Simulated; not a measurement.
Worked example: self-consistent single point of GeS2 (I-42d, 6 atoms in the cell) in the unnamed code.

Computed with HSE06, default PAW files made with PBE (plane waves; the unnamed code).

```
CELL_PARAMETERS angstrom
     -2.89540     2.89540     4.57071
      2.89540    -2.89540     4.57071
      2.89540     2.89540    -4.57071
ATOMIC_POSITIONS crystal
  Ge 0.00000 0.00000 0.00000
  Ge 0.75000 0.25000 0.50000
  S  0.64707 0.62500 0.52207
  S  0.37500 0.89707 0.02207
  S  0.10293 0.12500 0.47793
  S  0.87500 0.35293 0.97793
```

Reference input (self-consistent single point, DFT, HSE06, plane waves, default PAW files made with PBE): basis.ecutwfc = 420 eV; kpoints.mp_grid.grid = 4 4 4; hamiltonian.xc = hse06; hamiltonian.pseudopotentials = {kind: paw} (the program's default PAW files); scf.occupations.method = fixed. This run's input differs from it in these lines:

Unnamed-code input:
```diff
@@ -16,3 +16,3 @@
 kpoints:
-  mp_grid: { grid: [4, 4, 4] }
+  mp_grid: { grid: [3, 3, 3], shift: [0.5, 0.5, 0.5] }
 hamiltonian:
```

Log, with long lists cut:

```
   [... inner SCF lines left out ...]
SCF 1 stopped early in 2 iterations: F = -12200.100472 eV  dr2 = 3.11e-4
Functional: x = pbe(κ = 0.804, μ = 0.2195149727645171) + 0.25 (exact − pbe) at short range (hse, ω = 0.20786987370883472 Å⁻¹), c = pbe(β = 0.06672455060314922); HSE06 as pw.x's `hse` composes it (authors' and Libxc's form: `xc: wpbeh`)
Exchange kernel: α = 0.2500, screened, ω = 0.2079 Å⁻¹, Wigner–Seitz truncation, v(0) = 1038.9473 eV·Å³, q-mesh 3×3×3, nearest image of the exchange supercell L = 17.37 Å, pair-density grid 24×24×24, without the augmentation charges, whose exchange [...]
SCF 2 stopped early in 7 iterations: F = -12203.951171 eV  dr2 = 3.74e-6
hybrid outer 1: dexx = +2.220e-2 eV, tail = 7.81e-5 eV
Exchange kernel: α = 0.2500, screened, ω = 0.2079 Å⁻¹, Wigner–Seitz truncation, v(0) = 1038.9473 eV·Å³, q-mesh 3×3×3, nearest image of the exchange supercell L = 17.37 Å, pair-density grid 24×24×24, without the augmentation charges, whose exchange [...]
SCF 3 converged in 6 iterations: F = -12203.951588 eV  dr2 = 1.27e-10
hybrid outer 2: dexx = +1.060e-6 eV, tail = 2.86e-8 eV, Δε = 2.21e-3 eV (about 6.30e-5 eV left of the loop's levels), ΔF = 3.18e-3 eV/Å (tail 5.64e-4)
hybrid SCF converged: 2 outer / 13 inner (+2 warm-up), last move |dexx| = 1.06e-6 eV, tail = 2.86e-8 eV
Stability not checked (fock_operator)
Free energy (F): -12203.951588 eV
Frozen-core exchange: fock
Internal energy: -12203.951588 eV  (E = F + TS)
E sigma→0 (E₀):  -12203.951588 eV
Fermi energy:    2.537024 eV
--- Forces (eV/Å), atoms counted from 1 ---
  atom   1  Ge     0.00000000     0.00000000     0.00000000
  atom   2  Ge     0.00000000     0.00000000     0.00000000
  atom   3  S      0.00000000     0.62103985    -0.00000000
  atom   4  S      0.62103985     0.00000000     0.00000000
  atom   5  S      0.00000000    -0.62103985     0.00000000
  atom   6  S     -0.62103985     0.00000000     0.00000000
--- Stress (GPa, compression-positive) ---
       -3.795379      -0.000000       0.000000
       -0.000000      -3.795379      -0.000000
        0.000000      -0.000000      -2.528757
  P = ⅓ Tr σ = -3.3732 GPa (-33.732 kbar)
  The stress holds the Pulay correction. Without it, at fixed plane waves, as pw.x and ABINIT print it: P = -3.3933 GPa
```

The run converged, with 15 iterations in all over 3 SCF loops. Against the reference run the free energy is nearly the same (within 1 meV/atom), the pressure hardly changes (-3.38 to -3.37 GPa), the largest force hardly changes (0.623 to 0.621 eV/Å) and the gap on the mesh goes from 3.504 to 3.710 eV.

The starting cell comes from a database of computed structures (which also holds hypothetical and non-ambient phases and stackings), without a prior relaxation at this level. Its lattice was rescaled by a random factor within 2.5 % of one. The unnamed code's pressure includes its estimate of the finite-basis (Pulay) stress. Another mesh or the band path of this cell gives a smaller gap, so this value is not converged in the mesh.

Cost on one core of a shared machine: roughly 50 s.
